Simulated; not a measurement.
Starting geometry of a relaxation of a model of amorphous Si$_{64}$O$_{64}$, as an ab initio quench left it, thermal displacements included (the thermostat lags, so the frame can be far hotter than the set 300 K). It is a model cell: composition and starting density were chosen by hand, and all elements were melted together. Formal charges leave 128 electrons over.

```xyz
128
Lattice="12.7059 0.0000 0.0000 0.0000 12.7059 0.0000 0.0000 0.0000 12.7059" Properties=species:S:1:pos:R:3 pbc="T T T"
Si     8.1354     7.4858    11.3572
Si     5.8428     5.4439     9.8594
Si     4.8885     7.2827     1.2341
Si     3.2594     0.8134     4.5897
Si     9.7223     6.5096     9.7035
Si     0.8971     6.3418     8.9844
Si     2.1749     1.3234     7.1386
Si     2.3541     8.7071     3.8156
Si     1.5537    10.3293     6.4850
Si     0.6406     2.5950     0.9887
Si     3.2796    10.4501     9.5503
Si     6.7172     3.7646     8.1303
Si     3.2428    12.0000     1.8172
Si     6.3262     0.9265     1.6155
Si    12.4012    10.9635     4.5905
Si     3.5742     6.2462     9.3515
Si     6.8514    11.4066     6.1952
Si    11.7374     5.4786     0.7023
Si     6.0588     1.6886     9.9894
Si     7.6936    12.2026     3.7909
Si     3.4328     8.4903     7.2721
Si     9.5067    12.0025    10.4041
Si    10.6714     9.9707     6.3901
Si    11.7398     5.4704    10.2402
Si     0.0770     7.6847     6.9362
Si     6.2511     3.6213     2.5761
Si     0.6925     7.2615     0.1849
Si     5.4133    12.0957     8.4625
Si     1.6917     0.8614     9.7108
Si     0.2274     5.4038     4.4852
Si     4.6020    10.7584     0.0249
Si     3.3753     7.6718    11.9245
Si    10.5576     5.8522     5.4381
Si     3.5742     3.6505     7.5030
Si     9.6355    11.1532     8.2309
Si     6.2426    12.2535    12.4276
Si    10.8063     0.8842     4.4391
Si     4.5121     4.9657     2.5671
Si     8.8396     7.2751     3.5270
Si     7.7095    10.2904     9.6132
Si     4.8130     3.9685    12.4888
Si     2.0934     7.2673     5.5987
Si     8.7153     4.2687     1.0830
Si     2.4686     3.4006     3.3177
Si     7.9537    10.6398    12.5744
Si    10.4222     1.5260     1.4368
Si     5.9001     1.8002     4.1978
Si     7.7850     1.7642     8.1528
Si     4.5320     8.4737     3.1209
Si     7.8961     9.3676     7.0767
Si     8.4159     5.8575     6.8939
Si     0.8849    10.6388     9.5436
Si     5.9665     7.8661     4.8830
Si    11.9897     3.5070     9.2394
Si     3.9351     5.6941     5.0773
Si     8.4702     0.5082     6.4485
Si    11.7110     2.2294     6.9069
Si     9.2889    10.1050     2.4903
Si    10.9934     9.1408     8.9162
Si     2.6591     1.6764    12.0036
Si     0.9657     9.7511     1.8108
Si    10.5117    11.0791     0.8239
Si     9.8339     2.2960     9.0214
Si     7.3033     6.9170     0.8643
O      1.7863     2.4038     2.2301
O     11.9807     3.7930     7.6381
O      1.1761    11.1408     7.7765
O     11.9416    12.4378     4.2832
O      5.1544     6.7023     5.5762
O     11.0753    10.2242     4.7866
O      9.0214     5.7990     8.4618
O      6.0866    10.9029     9.6052
O      7.2163     7.4988     3.8621
O      7.9442     3.9185     2.5391
O     11.9489     1.6968     1.3308
O      0.4823     1.5783     6.4430
O      6.9879     8.4115     6.1769
O      3.7002    11.7455     8.7609
O      3.9613    10.7869    11.1176
O      7.5519     8.9530     8.6169
O      4.5510     9.0630     0.1869
O     12.0633    10.4864     1.4050
O      0.0939     4.1762     1.2508
O      3.0879    12.4550     3.3903
O      9.5877     0.2060     5.3126
O      9.4781     6.0736     4.3319
O      5.0485     5.0766    11.2947
O      7.4404    12.2706     2.2340
O      3.7859     7.0266     7.9227
O     11.0901     1.1404     7.9576
O     10.1883     1.3089     2.9842
O      7.6566     9.1349    11.4340
O      6.4493    11.3222     4.5795
O     12.6116     6.7223     1.5059
O      6.8910     6.7023    10.4907
O      5.1961     3.0387     7.6126
O     12.3725     9.5000    10.0194
O      9.6702    10.4595    12.3624
O      8.3321     6.5657     2.0278
O      3.5862     3.0391    11.7815
O      6.1618     0.7489    11.2110
O      9.5083     2.8593     1.0250
O     10.4745     7.9109     9.6978
O      2.6209     0.2024     6.1240
O      7.5266     4.3843     6.6778
O     10.2048     5.1119     1.0942
O      1.2000     1.9883    12.3373
O      0.7411    12.2974    10.2423
O     11.1068     2.1955     5.4477
O      1.4032     4.3056     4.1669
O      9.3307     8.7991     6.3489
O      7.7336     9.8144     1.5329
O     11.4767     7.3096     5.8034
O      4.7451     1.1432     5.1669
O      1.8216    11.1326     1.8056
O      3.2485     0.4873     0.5110
O      0.1296     2.2691     9.5731
O      7.5770     5.1312     0.3813
O      5.4693    11.5025     6.9625
O      2.5402     2.2136     4.4632
O      5.1712     0.7319     2.8879
O      1.5560     8.5426     0.8309
O      3.6875     4.3288     5.9412
O      9.5501     8.5180     2.9979
O      8.7242    11.0352     3.9317
O     11.5164     5.2317    11.8184
O     10.1973     0.0792     0.7231
O      7.4466     1.0549     4.4261
```

Method: PBE, scalar-relativistic without spin-orbit coupling (plane waves to 420 eV, PAW). Sampling: the zone centre alone; Fermi-Dirac width 0.02 eV; no spin polarisation. The cell may change its shape at fixed volume.

Cut-offs for bonds: Si-Si 2.60 Å, Si-O 2.04 Å, O-O 1.58 Å. Two cations that share two anions don't count as bonded, nor two that share one unless they lie closer than Si-Si 2.38 Å.

Question: What does the relaxation do?

Answer: The energy falls by 314 meV/atom in 58 steps, and the largest force component goes from 5.86 to 0.024 eV/Å. Self-consistency was reached. Stress components of up to 0.1 GPa stay. Mean coordination at one set of cut-offs (Si counts its Si neighbours as well as O): Si 3.16 to 3.84, O 1.97 to 2.03. A later run seeded with moments lost them.

Question: Which 6 atoms move most, and how (Å, apart from the cell's own change and a common shift)?

Answer: 
| atom | dx | dy | dz |
|---|---|---|---|
| Si27 | 0.69 | 0.05 | 1.78 |
| O69 | 1.29 | -0.97 | -0.69 |
| Si30 | 1.21 | 1.06 | -0.21 |
| Si22 | -0.61 | 1.36 | 0.36 |
| Si42 | 1.39 | -0.27 | -0.27 |
| O122 | -0.64 | 0.37 | 1.20 |
